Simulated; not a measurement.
Hypothetical P6_3/mmc SnSe2: pressure series

Take SnSe₂ in the 2H-MoS2 type structure (space group P6_3/mmc, No. 194; a = 3.770 Å, c = 11.292 Å; a hypothetical phase, not in the database extracts checked; started as layers stacked along z, which closed up on relaxation: Se–Se contacts between them are 3.09 Å, so no van der Waals gap is left, and the phase is metallic at this level) as the base.

Cell and atoms are relaxed at each pressure.

Calculations: unnamed code, PBEsol-D3(BJ), PAW, cutoff 420 eV, no spin-orbit coupling.

| pressure (GPa) | volume per atom (Å³/atom) |
|---|---|
| 0 | 23.160 |
| 0.3 | 23.054 |
| 0.7 | 22.917 |
| 1.5 | 22.656 |
| 3 | 22.208 |
| 5 | ? |
| 7.5 | 21.099 |

**Question.** Fit the third-order Birch–Murnaghan form P(V) = (3B₀/2)[(V₀/V)^(7/3) − (V₀/V)^(5/3)]·[1 + (3/4)(B₀′ − 4)((V₀/V)^(2/3) − 1)] (squares taken in P) to the rows shown and predict the withheld row.

**Answer.** Least squares on the printed values gives V₀ = 23.160 Å³/atom, B₀ = 64.9 GPa, B₀′ = 4.6; this predicts 21.677 Å³/atom, and the run gives 21.678 Å³/atom, in agreement.

Load acts through the strain it causes; cell and atoms are relaxed under it. No phonon test of stability was made. Competing high-pressure phases were not computed. The final runs are not spin-polarised.
